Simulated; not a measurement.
Starting geometry of a relaxation of a model of amorphous Si₃₀N₄₀Co, as a machine-learned potential (CHGNet) left it. It is a model cell: composition and starting density were chosen by hand, and all elements were melted together.

```xyz
71
Lattice="9.2823 0.0000 0.0000 0.0000 9.2823 0.0000 0.0000 0.0000 9.2823" Properties=species:S:1:pos:R:3 pbc="T T T"
Si     7.1618     0.8844     7.3732
Si     1.7024     4.8967     3.5903
Si     8.9196     5.6713     8.1882
Si     7.1811     3.7338     6.8382
Si     6.5385     6.1423     8.8442
Si     9.2655     2.6188     8.8155
Si     8.3993     8.2862     0.2795
Si     4.0202     2.4045     0.1973
Si     5.3782     7.7676     0.8672
Si     2.5585     0.9668     8.1316
Si     0.3110     6.9259     5.4267
Si     2.1567     7.2611     1.3497
Si     3.8997     4.9868     1.6828
Si     4.6512     1.8439     6.3137
Si     0.1904     0.6351     6.7779
Si     0.7282     0.5352     2.0265
Si     3.5388     0.4794     1.7947
Si     3.3368     6.2829     5.5525
Si     4.7307     8.2360     7.1318
Si     7.9638     9.0894     4.4990
Si     8.7724     2.9291     2.4920
Si     2.1112     7.1212     7.7049
Si     6.2950     7.3710     4.7306
Si     2.3467     4.8801     8.5345
Si     6.3083     5.0366     2.5014
Si     4.2960     3.6148     4.3506
Si     6.3885     0.6667     2.4303
Si     1.6340     8.9379     4.3038
Si     7.3133     2.4175     4.8535
Si     8.1115     5.0185     4.1041
N      2.5272     5.8223     2.3372
N      6.3394     8.9170     3.8822
N      0.7420     8.4089     1.0447
N      3.8059     2.0779     4.8418
N      2.2951     0.5492     2.9666
N      5.5888     0.4290     6.8281
N      0.0316     9.1086     3.4952
N      1.0295     3.3193     3.2747
N      5.5788     5.9269     1.1542
N      2.0032     6.4199     9.2235
N      0.6304     4.2507     8.5620
N      7.8935     4.4084     2.4351
N      8.1493     3.8201     5.3639
N      6.6149     5.9041     3.9373
N      4.9787     1.4183     1.7036
N      5.8664     3.0392     5.8197
N      0.5187     6.6781     7.0907
N      7.4270     1.9246     3.2139
N      3.1234     4.8289     4.6732
N      3.0335     8.6127     7.5976
N      8.0002     1.0777     5.7797
N      1.4528     0.6409     5.6521
N      6.8816     8.7427     1.2004
N      3.8130     2.1321     7.7613
N      7.2460     5.2090     7.6122
N      3.7923     8.0865     1.4996
N      8.3433     9.0849     7.9783
N      9.2131     1.9329     1.1666
N      7.6067     2.4947     8.0126
N      0.9983     1.6467     7.8609
N      2.0590     7.4111     4.9995
N      7.9593     7.6309     5.3905
N      8.1184     6.6035     0.1300
N      2.7391     1.2759     0.5228
N      4.8828     4.0861     2.7890
N      3.4849     4.0602     0.3153
N      4.8405     7.2206     5.6896
N      3.0626     5.7443     7.1692
N      0.3309     5.7623     4.1931
N      5.4611     7.4189     8.4523
Co     1.8838     2.1137     4.4948
```

Computed with PBE, scalar-relativistic without spin-orbit coupling (plane waves to 420 eV, PAW). Sampling: the zone centre alone; Fermi-Dirac width 0.01 eV; collinear spin, started from moments on atoms; no Hubbard U, moments started parallel, and no other order was tried (at the end a net moment of 1.0 μB, with unpaired spins of both signs, a broken-symmetry state; no other order was tried). The cell may change its volume and shape.

Neighbours within Si-Si 2.60 Å, Si-N 2.08 Å, Si-Co 2.61 Å, N-N 1.70 Å, N-Co 2.36 Å, Co-Co 2.77 Å count as bonded. Two cations that share two anions don't count as bonded, nor two that share one unless they lie closer than Si-Si 2.38 Å, Si-Co 2.54 Å, Co-Co 2.70 Å.

Question: What does the relaxation do?

Answer: The energy falls by 54 meV/atom in 18 steps, and the largest force component goes from 1.43 to 0.005 eV/Å. The calculation finished and met its thresholds. The volume changes by +3.3 %, to 826.1 Å³ (the energy change holds a step of up to some meV/atom where a fresh plane-wave basis is taken at the new cell). Stress components of up to 0.0 GPa stay. Mean coordination at one set of cut-offs (metal atoms count anions alone where O, N, F or Cl are present): Si 3.97 to 3.97, N 3.08 to 3.05, Co 4.00 to 4.00.

Question: Which 12 atoms move most, and how (Å, apart from the cell's own change and a common shift)?

Answer: 
```csv
atom,dx,dy,dz
Si26,-0.46,-0.12,-0.26
Si8,0.14,0.18,-0.27
Co71,0.11,0.07,-0.32
N45,0.10,-0.05,0.27
N54,-0.11,0.18,-0.18
N64,0.25,0.06,-0.09
N46,0.16,-0.10,0.16
N48,0.12,-0.10,0.18
N38,-0.08,0.17,-0.02
N40,-0.13,0.04,-0.10
N55,-0.02,-0.11,0.13
N42,-0.11,-0.06,0.12
```
